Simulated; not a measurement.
Start of a relaxation of Zr-slab on WS2 (a run towards one local minimum of the spacing) (WS2 trigonal-prismatic (1H); facing atoms over hollows or bridges; layers strained to one cell):

```yaml
crystal:
  lattice:
    - [3.15936, 0.00000, 0.00000]
    - [-1.57968, 2.73608, 0.00000]
    - [0.00000, 0.00000, 31.72000]
  atoms:
    - { symbol: S, position: [0.66667, 0.33333, 0.28373] }
    - { symbol: W, position: [0.33333, 0.66667, 0.33323] }
    - { symbol: S, position: [0.66667, 0.33333, 0.38272] }
    - { symbol: Zr, position: [0.33333, 0.66667, 0.47415] }
    - { symbol: Zr, position: [0.00000, 0.00000, 0.55485] }
    - { symbol: Zr, position: [0.33333, 0.66667, 0.63556] }
    - { symbol: Zr, position: [0.00000, 0.00000, 0.71627] }
```

All values below come from PBE+D3(BJ) (plane waves to 420 eV, PAW). Spin–orbit coupling is left out. Its k-point mesh 15×15×1, Fermi–Dirac width 0.05 eV. A dipole correction is on.

Held fixed: the whole cell; x and y of atoms 6, 7 are held; free forces relaxed under 0.012 eV/Å.

Task: What does it relax into, and how much energy is released?

Result: The energy falls by 0.777 eV, and the end has space group P3m1, which the start had and the run cannot lower; the largest move of an atom within the cell is 0.662 Å (S3).

```yaml
crystal:
  lattice:
    - [3.15936, 0.00000, 0.00000]
    - [-1.57968, 2.73608, 0.00000]
    - [0.00000, 0.00000, 31.72000]
  atoms:
    - { symbol: S, position: [0.66667, 0.33333, 0.30128] }
    - { symbol: W, position: [0.33333, 0.66667, 0.35027] }
    - { symbol: S, position: [0.66667, 0.33333, 0.40361] }
    - { symbol: Zr, position: [0.33333, 0.66667, 0.46015] }
    - { symbol: Zr, position: [0.00000, 0.00000, 0.54106] }
    - { symbol: Zr, position: [0.33333, 0.66667, 0.62352] }
    - { symbol: Zr, position: [0.00000, 0.00000, 0.70063] }
```
